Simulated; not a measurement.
The structure below was relaxed with r2SCAN/PAW, spin-orbit coupling left out, at P = 4.2 GPa.

```
CELL_PARAMETERS angstrom
     -2.54068     2.54068     5.73825
      2.54068    -2.54068     5.73825
      2.54068     2.54068    -5.73825
ATOMIC_POSITIONS crystal
  Bi 0.75000 0.25000 0.50000
  Bi 0.00000 0.00000 0.00000
  V  0.25000 0.75000 0.50000
  V  0.50000 0.50000 0.00000
  O  0.08075 0.97078 0.39206
  O  0.57872 0.68869 0.60794
  O  0.72078 0.82872 0.39003
  O  0.43869 0.33075 0.60997
  O  0.66925 0.27922 0.10794
  O  0.17128 0.56131 0.89206
  O  0.02922 0.42128 0.10997
  O  0.31131 0.91925 0.89003
```

Question: Find the space group and the Wyckoff positions.

Answer: Space group I4₁/a, origin choice 1 (No. 88); a = b = 5.081 Å, c = 11.477 Å, α = β = γ = 90.00°

| atom | site | symmetry | x | y | z |
|---|---|---|---|---|---|
| Bi | 4a | -4.. | 0.0000 | 0.0000 | 0.0000 |
| V | 4b | -4.. | 0.0000 | 0.0000 | 0.5000 |
| O | 16f | 1 | 0.2510 | 0.3590 | 0.0797 |

Relaxations keep the symmetry of their start, so a distortion to a lower symmetry or another phase is not found. No Hubbard U is applied, and the spin state is the run's own (VBiO4 without spin polarisation).
